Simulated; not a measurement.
Step by step: energy of one form of Zn over another

We look at the energy of one form of Zn over another. The value is E(A) − E(B), in meV per atom.

A: Zn (diamond, Fd-3m), 2 atoms in the cell; this is a structure built by hand that this text hasn't matched to a measured one.
```
Zn
1.0
    0.00000     2.91189     2.91189
    2.91189     0.00000     2.91189
    2.91189     2.91189     0.00000
Zn
2
Direct
  0.00000   0.00000   0.00000
  0.25000   0.25000   0.25000
```

B: Zn (hcp, P6₃/mmc), 2 atoms in the cell. Conventional cell: a = b = 2.6469 Å, c = 5.0227 Å, α = β = 90.00°, γ = 120.00°.

Setting: static, neutral cells (PAW) whose structures rest at the PBE level. The program runs with its default PAW set. Other levels take these structures. The lattices are those relaxed with PBE, so at other levels the solids can be strained, which adds to the spread. The r2SCAN runs included a D4 dispersion term, which is taken off here; the RPBE runs had none. No phonons were computed, so the higher form may be unstable once its symmetry is let go.

Total energies of the cells in eV, at zero smearing width. They compare only within one column; the weights balance every element.

```tsv
cell	atoms	weight	r2SCAN	RPBE
A: Zn (diamond)	2	+1	-6650.18448	-6648.04426
B: Zn (hcp)	2	−1	-6651.32174	-6648.86824
```

r2SCAN: (-6650.18448) − (-6651.32174) = 1.137 eV; dividing by 2 atoms gives 569 meV/atom.

RPBE: (-6648.04426) − (-6648.86824) = 0.824 eV; dividing by 2 atoms gives 412 meV/atom.

What follows from the r2SCAN value: Against the thermal energy at 300 K, k_BT = 25.9 meV, the difference of 568.6 meV per atom is 22 k_BT. To turn the order at 1000 K (above zinc's melting point, so only a measure of scale), where k_BT = 86.2 meV, the higher one would need 6.6 k_B per atom more entropy.
